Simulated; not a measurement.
```
CELL_PARAMETERS angstrom
      3.86797     0.00014    -0.06824
     -0.00037     3.86731    -0.11662
      0.45306    -1.16914    25.76906
ATOMIC_POSITIONS crystal
  Si 0.90226 0.88808 0.07640
  Si 0.40244 0.86257 0.02386
  Si 0.40270 0.44070 0.18152
  Si 0.90268 0.41428 0.12832
  Si 0.90258 0.99392 0.28789
  Si 0.40258 0.96734 0.23468
  Si 0.40257 0.54730 0.39421
  Si 0.90255 0.52072 0.34099
  Si 0.90269 0.10036 0.50056
  Si 0.40265 0.07389 0.44737
  Si 0.40223 0.65183 0.60502
  Si 0.90207 0.62654 0.55247
  Nb 0.90235 0.21727 0.73464
  Ir 0.40240 0.71914 0.73849
  Ir 0.40234 0.18067 0.66211
  Ir 0.90231 0.68015 0.66087
  Nb 0.90244 0.29721 0.89424
  Ir 0.40245 0.79534 0.89040
  Ir 0.40242 0.25722 0.81444
  Ir 0.90242 0.75720 0.81444
  Ir 0.40241 0.33378 0.96677
  Ir 0.90236 0.83431 0.96802
```

The first 12 atoms are the substrate (Si), the rest the film (Ir3Nb).

Values marked by level come from PBE (plane waves to 420 eV, PAW); r2SCAN (plane waves to 500 eV, PAW). Geometries and values that name no level are of the first. No spin–orbit coupling; the runs are not spin-polarised; PBE gaps are too small against experiment. Its k-point mesh 8×8×1, Fermi–Dirac width 0.05 eV.

Describe the bonding at the interfaces and give the barriers.

A periodic stack without vacuum, Ir3Nb (0 0 1) on silicon (0 0 1) (film strained to the substrate, started from cuts of the bulks and a machine-learned relaxation): substrate slab Si12, film Nb2Ir8, surface cells [[1, 0], [1, 1]] and [[0, 1], [-1, 0]], film strained by -1.4 and -1.4 %, outermost planes Si/Si and Ir/Ir as cut, which need not be the usual terminations and can put a slab off its formula.
```
Property                                                                                    Value
--------------------------------------------------------------------------------  ---------------
interface area                                                                            15.0 Å²
period                                                                                    25.73 Å
gaps between the outermost planes at the two interfaces                           1.44 and 1.44 Å
Ir–Si contacts across the interfaces within 1.22 times the sum of covalent radii  10, mean 2.49 Å
hole barrier (PBE)                                                                        0.25 eV
electron barrier (PBE)                                                                    0.36 eV
hole barrier (r2SCAN on the PBE geometry)                                                 0.32 eV
electron barrier (r2SCAN on the PBE geometry)                                             0.48 eV
```
